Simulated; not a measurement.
The reference is ZnO in the wurtzite structure (space group P6_3mc, No. 186; a = 3.280 Å, c = 5.293 Å). Axes: x lies along a and z along c of the hexagonal cell.

(Cell as relaxed with PBE.)

Levels (PAW): PBE (420 eV, scalar-relativistic without spin-orbit coupling); r2SCAN (500 eV, no SOC).

Each level relaxes its own structure.

| base | PBE | r2SCAN |
|---|---|---|
| volume per atom | 12.33 Å³ | 11.81 Å³ |
| lattice parameter a | 3.280 Å | 3.235 Å |
| band gap | 0.74 eV | 1.24 eV |

Perturbation: uniaxial stress, 8 GPa tension along x, with the cell and atoms free to relax against it.

```csv
quantity,PBE,r2SCAN
shift of the gap caused by the change,-0.10 eV,-0.07 eV
"valence-band top at Γ (three highest levels, from the VBM)","0.00, -0.12, -0.22 eV","0.00, -0.15, -0.22 eV"
"strain response (xx, yy, zz)","(+7.13, −3.31, −2.02) %","(+7.14, −3.56, −2.21) %"
```

PBE's shift of the gap caused by the change lies 0.03 eV below r2SCAN's. Neither level is exact; r2SCAN is the comparison here, not a measurement.

Beyond what the load breaks, stability against distortions was not tested.
